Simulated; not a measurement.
**Tetragonal perovskite PbTiO3: equilibrium volume per atom by level of theory**

No measured value is used here.

Task: Put these levels in order of the equilibrium volume per atom that they give for tetragonal perovskite PbTiO3, smallest first: BLYP, LDA, PBE-D3(BJ), r²SCAN+rVV10.

Result: LDA (12.05 Å³/atom), r²SCAN+rVV10 (12.65 Å³/atom), PBE-D3(BJ) (13.07 Å³/atom), BLYP (15.03 Å³/atom)

Density-functional levels without +SOC have no spin–orbit coupling. BLYP: the cell is over a tenth larger than the published one: the level stretches the tetragonal cell strongly along the polar axis (a = 3.86 Å, c = 5.04 Å), within the same space group P4mm as the other levels. Cutoffs differ between the levels. The program's density-functional and Hartree–Fock values are scalar-relativistic unless marked +SOC, with PAW data made under PBE.
